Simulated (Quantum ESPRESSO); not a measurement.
**Worked example: self-consistent single point of Mg6SiBi (Amm2, 8 atoms in the cell) in Quantum ESPRESSO**

Method of the run: LDA (PW92), PseudoDojo standard norm-conserving (LDA) pseudopotentials (plane waves; Quantum ESPRESSO 7.5).

Input as run:

```fortran
&CONTROL
    calculation = 'scf',
    prefix = 'scf',
    outdir = './work',
    pseudo_dir = './',
    tprnfor = .true.,
    tstress = .true.,
/
&SYSTEM
    ibrav = 0,
    nat = 8,
    ntyp = 3,
    ecutwfc = 85,
    occupations = 'smearing',
    smearing = 'fd',
    degauss = 0.0099958,
/
&ELECTRONS
    conv_thr = 1.0d-10,
/
ATOMIC_SPECIES
Mg    24.3050  Mg.upf
Si    28.0850  Si.upf
Bi   208.9804  Bi.upf
ATOMIC_POSITIONS {angstrom}
Mg    2.5994400000    1.6022921811    6.3868654080
Mg    2.5994400000   -1.6022921811    6.3868654080
Mg    0.0000000000    1.6687203975    4.5579988608
Mg    0.0000000000   -1.6687203975    4.5579988608
Mg    0.0000000000    0.0000000000    7.3294695936
Mg    0.0000000000    0.0000000000    1.7938580352
Si    2.5994400000    0.0000000000    9.1039635456
Bi    2.5994400000    0.0000000000    3.6435108864
K_POINTS {automatic}
4 3 3  0 0 0
CELL_PARAMETERS {angstrom}
   5.1988800000     0.0000000000     0.0000000000
   0.0000000000     3.2059950000     5.4700800000
   0.0000000000    -3.2059950000     5.4700800000
```

The program printed (abridged):

```
     Message from routine setup:
     using ibrav=0 with symmetry is DISCOURAGED, use correct ibrav instead
     G-vector sticks info
     --------------------
     sticks:   dense  smooth     PW     G-vecs:    dense   smooth      PW
     Sum        3187    3187    879               130307   130307   18907

     bravais-lattice index     =            0
     lattice parameter (alat)  =       9.8245  a.u.
     unit-cell volume          =    1230.5320 (a.u.)^3
     number of atoms/cell      =            8
     number of atomic types    =            3
     number of electrons       =        79.00
     number of Kohn-Sham states=           48
     kinetic-energy cutoff     =      85.0000  Ry
     charge density cutoff     =     340.0000  Ry
     scf convergence threshold =      1.0E-10
     mixing beta               =       0.7000
     number of iterations used =            8  plain     mixing
     Exchange-correlation= SLA  PW   NOGX NOGC
                           (   1   4   0   0   0   0   0)

     crystal axes: (cart. coord. in units of alat)
               a(1) = (   1.000000   0.000000   0.000000 )
               a(2) = (   0.000000   0.616670   1.052165 )
               a(3) = (   0.000000  -0.616670   1.052165 )

     reciprocal axes: (cart. coord. in units 2 pi/alat)
               b(1) = (  1.000000  0.000000 -0.000000 )
               b(2) = ( -0.000000  0.810806  0.475211 )
               b(3) = (  0.000000 -0.810806  0.475211 )

     ./Mg.upf
     Pseudo is Norm-conserving, Zval = 10.0
     Using radial grid of 1510 points,  4 beta functions with:

     ./Si.upf
     Pseudo is Norm-conserving + core correction, Zval =  4.0
     Using radial grid of 1510 points,  6 beta functions with:

     ./Bi.upf
     Pseudo is Norm-conserving + core correction, Zval = 15.0
     Using radial grid of 1456 points,  8 beta functions with:

     atomic species   valence    mass     pseudopotential
     Mg               10.00    24.30500     Mg( 1.00)
     Si                4.00    28.08500     Si( 1.00)
     Bi               15.00   208.98040     Bi( 1.00)

      4 Sym. Ops. (no inversion) found

   Cartesian axes

     site n.     atom                  positions (alat units)
         1        Mg     tau(   1) = (   0.5000000   0.3081995   1.2285079  )
         2        Mg     tau(   2) = (   0.5000000  -0.3081995   1.2285079  )
         3        Mg     tau(   3) = (   0.0000000   0.3209769   0.8767271  )
         4        Mg     tau(   4) = (   0.0000000  -0.3209769   0.8767271  )
         5        Mg     tau(   5) = (   0.0000000   0.0000000   1.4098170  )
         6        Mg     tau(   6) = (   0.0000000   0.0000000   0.3450470  )
         7        Si     tau(   7) = (   0.5000000   0.0000000   1.7511394  )
         8        Bi     tau(   8) = (   0.5000000   0.0000000   0.7008261  )

     number of k points=    12  Fermi-Dirac smearing, width (Ry)=  0.0100
                       cart. coord. in units 2pi/alat
        k(    1) = (   0.0000000   0.0000000   0.0000000), wk =   0.0555556
        k(    2) = (   0.0000000  -0.2702687   0.1584035), wk =   0.2222222
        k(    3) = (   0.0000000   0.0000000   0.3168071), wk =   0.1111111
   [... 9 lines left out ...]

     Dense  grid:   130307 G-vectors     FFT dimensions: (  60,  72,  72)

     Initial potential from superposition of free atoms

     starting charge      78.9945, renormalised to      79.0000

     Self-consistent Calculation

     iteration #  1     ecut=    85.00 Ry     beta= 0.70
     Davidson diagonalization with overlap
     ethr =  1.00E-02,  avg # of iterations =  4.3

     Threshold (ethr) on eigenvalues was too large:
     Diagonalizing with lowered threshold

     Davidson diagonalization with overlap
     ethr =  1.22E-04,  avg # of iterations =  5.9

     total energy              =    -883.19107824 Ry
     estimated scf accuracy    <       0.09149647 Ry

     iteration #  2     ecut=    85.00 Ry     beta= 0.70
     Davidson diagonalization with overlap
     ethr =  1.16E-04,  avg # of iterations =  4.2

     total energy              =    -883.19627918 Ry
     estimated scf accuracy    <       0.12641257 Ry

     iteration #  3     ecut=    85.00 Ry     beta= 0.70
     Davidson diagonalization with overlap
     ethr =  1.16E-04,  avg # of iterations =  2.2

     total energy              =    -883.22241701 Ry
     estimated scf accuracy    <       0.00376826 Ry

   [... 6 blocks of this kind left out ...]

     iteration # 10     ecut=    85.00 Ry     beta= 0.70
     Davidson diagonalization with overlap
     ethr =  2.65E-12,  avg # of iterations =  2.7

     total energy              =    -883.22319025 Ry
     estimated scf accuracy    <          1.9E-10 Ry

     iteration # 11     ecut=    85.00 Ry     beta= 0.70
     Davidson diagonalization with overlap
     ethr =  2.45E-13,  avg # of iterations =  2.2

     End of self-consistent calculation

          k = 0.0000 0.0000 0.0000 ( 16287 PWs)   bands (ev):

   -68.5989 -68.5978 -68.5604 -68.5594 -68.4325 -68.3765 -36.0428 -36.0344
   -36.0327 -36.0260 -36.0166 -36.0131 -36.0068 -36.0011 -35.9874 -35.9815
   -35.9792 -35.9759 -35.8755 -35.8695 -35.8550 -35.8072 -35.8071 -35.8028
   -15.9336 -15.9289 -15.9270 -15.8914 -15.8851  -4.7373  -0.4201   2.5286
     2.6016   3.1805   3.6465   4.0563   4.7467   5.1454   6.5149   7.7728
     8.4752   8.6864   8.9013   9.2571   9.4012   9.5873   9.7562   9.7877

          k = 0.0000-0.2703 0.1584 ( 16282 PWs)   bands (ev):

   -68.5987 -68.5979 -68.5601 -68.5596 -68.4325 -68.3765 -36.0394 -36.0341
   -36.0330 -36.0289 -36.0158 -36.0137 -36.0050 -36.0022 -35.9849 -35.9809
   -35.9798 -35.9792 -35.8755 -35.8697 -35.8542 -35.8073 -35.8072 -35.8038
   -15.9333 -15.9287 -15.9271 -15.8912 -15.8851  -4.6156  -1.0680   2.1532
     2.5713   4.0664   4.1114   4.3425   5.5128   5.9946   6.0988   7.0199
     7.5877   7.9974   8.1841   8.2520   8.4714   9.3411  10.8213  10.9658

   [... 10 blocks of this kind left out ...]

     the Fermi energy is     7.2201 ev

!    total energy              =    -883.22319025 Ry
     estimated scf accuracy    <          7.3E-12 Ry
     smearing contrib. (-TS)   =      -0.01290100 Ry
     internal energy E=F+TS    =    -883.21028925 Ry

     The total energy is F=E-TS. E is the sum of the following terms:
     one-electron contribution =    -607.50612854 Ry
     hartree contribution      =     297.07766690 Ry
     xc contribution           =    -137.48362629 Ry
     ewald contribution        =    -435.29820132 Ry

     convergence has been achieved in  11 iterations

     Forces acting on atoms (cartesian axes, Ry/au):

     atom    1 type  1   force =     0.00000000   -0.00075246    0.00045967
     atom    2 type  1   force =     0.00000000    0.00075246    0.00045967
     atom    3 type  1   force =     0.00000000    0.00377439    0.00235206
     atom    4 type  1   force =     0.00000000   -0.00377439    0.00235206
     atom    5 type  1   force =     0.00000000    0.00000000   -0.00029600
     atom    6 type  1   force =     0.00000000    0.00000000   -0.00373555
     atom    7 type  2   force =     0.00000000    0.00000000   -0.00239898
     atom    8 type  3   force =     0.00000000    0.00000000    0.00080706

     Total force =     0.007846     Total SCF correction =     0.000016

          total   stress  (Ry/bohr**3)                   (kbar)     P=      -28.11
  -0.00013233   0.00000000   0.00000000          -19.47        0.00        0.00
   0.00000000  -0.00034633   0.00000000            0.00      -50.95        0.00
   0.00000000   0.00000000  -0.00009462            0.00        0.00      -13.92

   JOB DONE.
```

The run converged in 11 iterations.

The starting cell comes from a database of computed structures (which also holds hypothetical and non-ambient phases and stackings), without a prior relaxation at this level.

Cost on one core of a shared machine: roughly 3 min.
